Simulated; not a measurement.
A 48-atom cell of O on the N site in Mo2N (I4_1/amd), charge 0, off equilibrium (a step of a relaxation). The numbers are results of PBE, PAW (plane waves to 420 eV), not measurements. 4×4×5 shifted k-points, no spin polarisation. The relaxation began from host sites. No random moves were made, so the site's symmetry is held.

```
48
Lattice="8.508 0.000 0.000 0.000 8.508 0.000 0.000 0.000 8.026" Properties=species:S:1:pos:R:3 pbc="T T T"
Mo     0.000     0.000     1.883
Mo     0.000     0.000     6.144
Mo     0.000     2.129     0.084
Mo     0.000     2.164     3.914
Mo     2.164     0.000     4.112
Mo     2.129     0.000     7.943
Mo     2.123     2.126     2.096
Mo     2.126     2.123     5.930
O      0.000     0.000     4.013
N      0.000     2.128     6.015
N      2.128     0.000     2.011
N      2.126     2.126     0.000
Mo     0.000     4.254     1.915
Mo     0.000     4.254     6.104
Mo     0.000     6.379     0.084
Mo     0.000     6.343     3.914
Mo     2.129     4.254     4.101
Mo     2.125     4.254     7.939
Mo     2.123     6.382     2.096
Mo     2.126     6.385     5.930
N      0.000     4.254     4.010
N      0.000     6.380     6.015
N      2.127     4.254     2.007
N      2.126     6.382     0.000
Mo     4.254     0.000     1.922
Mo     4.254     0.000     6.111
Mo     4.254     2.125     0.087
Mo     4.254     2.129     3.925
Mo     6.343     0.000     4.112
Mo     6.379     0.000     7.943
Mo     6.385     2.126     2.096
Mo     6.382     2.123     5.930
N      4.254     0.000     4.016
N      4.254     2.127     6.020
N      6.380     0.000     2.011
N      6.382     2.126     0.000
Mo     4.254     4.254     1.919
Mo     4.254     4.254     6.107
Mo     4.254     6.383     0.087
Mo     4.254     6.378     3.925
Mo     6.378     4.254     4.101
Mo     6.383     4.254     7.939
Mo     6.385     6.382     2.096
Mo     6.382     6.385     5.930
N      4.254     4.254     4.013
N      4.254     6.381     6.020
N      6.381     4.254     2.007
N      6.382     6.382     0.000
```

Q: Which atoms (counted from 1) feel the largest forces, and how much energy is released by the end of this relaxation?

A: 
```json
[
 {"atom": "Mo4", "Fx": "0.00", "Fy": "0.39", "Fz": "-0.08", "size (eV/Å)": "0.40"},
 {"atom": "Mo5", "Fx": "0.39", "Fy": "0.00", "Fz": "0.08", "size (eV/Å)": "0.40"},
 {"atom": "Mo16", "Fx": "0.00", "Fy": "-0.39", "Fz": "-0.08", "size (eV/Å)": "0.40"},
 {"atom": "Mo29", "Fx": "-0.39", "Fy": "0.00", "Fz": "0.08", "size (eV/Å)": "0.40"},
 {"atom": "Mo1", "Fx": "0.00", "Fy": "0.00", "Fz": "-0.26", "size (eV/Å)": "0.26"},
 {"atom": "Mo2", "Fx": "0.00", "Fy": "0.00", "Fz": "0.26", "size (eV/Å)": "0.26"}
]
```
Relaxation lowers the energy by 0.13 eV.
